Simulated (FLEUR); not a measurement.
Input and output of a self-consistent single point for LiF (P1, 2 atoms in the cell) (FLEUR).

Computed with FLEUR with PBE, all-electron FLAPW (FLEUR), scalar-relativistic valence.

The change in words: atoms moved at random. Reference geometry:
```
CELL_PARAMETERS angstrom
      0.00000     2.01803     2.01803
      2.01803     0.00000     2.01803
      2.01803     2.01803     0.00000
ATOMIC_POSITIONS crystal
  Li 0.00000 0.00000 0.00000
  F  0.50000 0.50000 0.50000
```

Reference input (self-consistent single point, DFT, PBE, all-electron FLAPW (FLEUR), scalar-relativistic valence): Kmax = 4.5 1/bohr; GmaxXC = 18 1/bohr; xcFunctional = pbe; jspins = 1; l_soc = F; mode = hist; fermiSmearingEnergy = 0.0001 Htr; mesh (inpgen div1-3) = 9 9 9; inpgen gamma flag = false; Gmax = 18 1/bohr; numbands = 0; maxIterBroyd = 25. This run's input differs from it in these lines:

```diff
@@ -10,4 +10,4 @@
 2
-3 0.0000000000 0.0000000000 0.0000000000
-9 0.5000000000 0.5000000000 0.5000000000
+3 -0.0031300000 0.0082410000 -0.0055420000
+9 0.5031300000 0.4917590000 0.5055420000
 
@@ -74,3 +74,3 @@
       <atomGroup species="Lithium (Li)">
-         <relPos label="                   1">.0000000000 .0000000000 .0000000000</relPos>
+         <relPos label="                   1">-.0031300000 .0082410000 -.0055420000</relPos>
          <force calculate="T" relaxXYZ="TTT"/>
@@ -78,3 +78,3 @@
       <atomGroup species="Fluorine (F)">
-         <relPos label="                   2">1.000/2.000 1.000/2.000 1.000/2.000</relPos>
+         <relPos label="                   2">-.4968700000 .4917590000 -.4944580000</relPos>
          <force calculate="T" relaxXYZ="TTT"/>
```

Log, with long lists cut:

```
 Iteration:     1   Distance:      16.29246914 me/bohr^3
 Iteration:     2   Distance:      14.03545122 me/bohr^3
 Iteration:     3   Distance:       4.84396200 me/bohr^3
 Iteration:     4   Distance:       2.93421586 me/bohr^3
 Iteration:     5   Distance:       0.45045860 me/bohr^3
   [... 5 lines left out ...]
 Iteration:    11   Distance:       0.00125011 me/bohr^3
 Iteration:    12   Distance:       0.00057042 me/bohr^3
 Iteration:    13   Distance:       0.00018099 me/bohr^3
 Iteration:    14   Distance:       0.00000768 me/bohr^3
 Reset of history
 Run finished successfully
 Stop message:
   Structural relaxation: new displacements generated

[file out, last iteration]
             iter=     15
[...]
          total density-effective poten   -1.6033822718E+02
          total charge density-energy d   -1.2358766218E+01
 Updated energy parameters for spin:           1
[...]
 fermi energy and band-weighting factors:

[...]
FERMIE:
          first approx. to ef    (T=0)  :  -0.034092 htr   (energy of the highest occ. eigenvalue)
          number of occ. states  (T=0)  :       1460
          first approx. to seigv (T=0)  :  -1.960577 htr
          sum of weights of occ. states :   4.000000
          sum of semicore charge        :   0.000000 e
FERHIS:  Fermi-Energy by histogram:
          bandgap                     :   0.342726 htr
   [... lines left out ...]
          charge neutrality (T=0)     :   0.000000    (zero if the highest occ. eigenvalue is "entirely" occupied)
 Direct bandgap for spin            1 :   0.34272641802652787       Htr
 ---->    free energy=                      -107.5490008014 htr
   [... lines left out ...]
      extrapolation for T->0
 ---->    total electron energy=            -107.5490008014 htr
 ***** TOTAL FORCES ON ATOMS *****
 TOTAL FORCE FOR ATOM TYPE=  1  X=  0.010   Y= -0.033   Z=  0.019
                       FX_TOT=-0.000322 FY_TOT= 0.001232 FZ_TOT=-0.000694
 TOTAL FORCE FOR ATOM TYPE=  2  X= -0.010   Y= -3.780   Z= -0.019
                       FX_TOT= 0.000336 FY_TOT=-0.001117 FZ_TOT= 0.000650
```

The run converged in 14 iterations. FLEUR gives forces in its relaxation mode, with a further iteration, so its stop message speaks of a relaxation. Against the reference run the free energy stays essentially unchanged (within 1 meV/atom), the largest force goes from 0.000 to 0.075 eV/Å and the gap on the mesh hardly changes (9.330 to 9.326 eV).

The starting cell comes from a database of computed structures (which also holds hypothetical and non-ambient phases and stackings), without a prior relaxation at this level. Its lattice was rescaled by a random factor within 2.5 % of one. For this run, on top of that: atoms moved at random. Values depend on the basis (sphere radii, cutoffs, local orbitals), which need not be converged.

Cost on one core of a shared machine: roughly 3 min.
